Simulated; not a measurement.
A 95-atom cell of Al on the Hf site + O vacancy in monoclinic HfO2, charge +1, off equilibrium (a step of a relaxation). Method: PBE, PAW (plane waves to 420 eV). 2×2×2 shifted k-points, no spin polarisation. The relaxation began from host sites, with small random moves.

```
95
Lattice="10.323 0.000 0.003 0.000 10.424 0.000 -1.800 0.000 10.552" Properties=species:S:1:pos:R:3 pbc="T T T"
Al     1.298     0.160     1.218
Hf     0.803     2.365     3.701
Hf     3.466     2.800     1.561
Hf     3.015     4.995     4.171
O     -0.421     0.904     4.492
O      0.043     1.687     1.742
O      1.432     3.864     5.154
O      1.889     3.958     2.525
O      2.362     1.274     2.770
O      2.630     1.278     0.106
O      4.228     3.490     3.436
O      4.663     4.303     0.802
Hf     0.350     0.202     6.352
Hf    -0.004     2.523     8.941
Hf     2.607     2.840     6.795
Hf     2.127     5.004     9.467
O     -0.862     1.686     7.221
O      0.523     3.896    10.418
O      1.002     3.940     7.787
O      1.449     1.254     8.062
O      1.922     1.349     5.413
O      3.315     3.493     8.713
O      3.785     4.321     6.073
Hf     1.243     5.435     1.106
Hf     0.800     7.610     3.722
Hf     3.454     8.059     1.541
Hf     3.018    10.194     4.170
O     -0.422     6.112     4.475
O      0.029     6.920     1.837
O      1.439     9.088     5.175
O      1.884     9.143     2.545
O      2.373     6.477     2.761
O      2.820     6.560     0.122
O      4.228     8.710     3.441
O      4.674     9.531     0.802
Hf     0.336     5.451     6.361
Hf    -0.132     7.586     9.032
Hf     2.574     8.045     6.824
Hf     2.108    10.191     9.453
O     -1.324     6.114     9.754
O     -0.869     6.925     7.123
O      0.459     9.129    10.442
O      1.008     9.173     7.808
O      1.463     6.462     8.035
O      1.928     6.553     5.393
O      3.340     8.705     8.719
O      3.775     9.533     6.077
Hf     6.379     0.219     1.107
Hf     5.947     2.384     3.754
Hf     8.662     2.825     1.573
Hf     8.189     5.004     4.173
O      4.743     0.892     4.475
O      5.178     1.714     1.832
O      6.609     3.870     5.159
O      7.053     3.944     2.521
O      7.529     1.272     2.762
O      8.001     1.296     0.096
O      9.392     3.490     3.434
O      9.843     4.325     0.793
Hf     5.492     0.210     6.377
Hf     5.042     2.388     9.023
Hf     7.726     2.849     6.804
Hf     7.276     4.992     9.468
O      3.821     0.901     9.759
O      4.308     1.706     7.120
O      5.702     3.853    10.434
O      6.163     3.931     7.799
O      6.672     1.246     8.082
O      7.087     1.343     5.421
O      8.508     3.478     8.717
O      8.949     4.306     6.083
Hf     6.385     5.437     1.110
Hf     5.944     7.595     3.742
Hf     8.673     8.065     1.541
Hf     8.192    10.195     4.172
O      4.749     6.099     4.476
O      5.184     6.924     1.834
O      6.604     9.081     5.160
O      7.051     9.158     2.510
O      7.543     6.487     2.754
O      7.984     6.566     0.128
O      9.389     8.716     3.451
O      9.878     9.593     0.761
Hf     5.499     5.443     6.372
Hf     5.027     7.571     9.006
Hf     7.738     8.049     6.816
Hf     7.123    10.120     9.485
O      3.845     6.097     9.754
O      4.296     6.919     7.112
O      5.675     9.065    10.434
O      6.130     9.152     7.798
O      6.646     6.472     8.040
O      7.088     6.548     5.400
O      8.495     8.766     8.700
O      8.938     9.543     6.088
```

Question: Which atoms (counted from 1) feel the largest forces, and how much energy is released by the end of this relaxation?

Answer: 
```
atom     Fx     Fy     Fz  size (eV/Å)
----  -----  -----  -----  -----------
O10   -1.38  -0.08  -0.03         1.39
O31   -0.30   1.06  -0.74         1.32
O83    0.84   0.82  -0.50         1.28
O6     0.95  -0.81  -0.16         1.26
Al1   -0.30  -0.29   0.77         0.88
```
Relaxation lowers the energy by 0.95 eV.
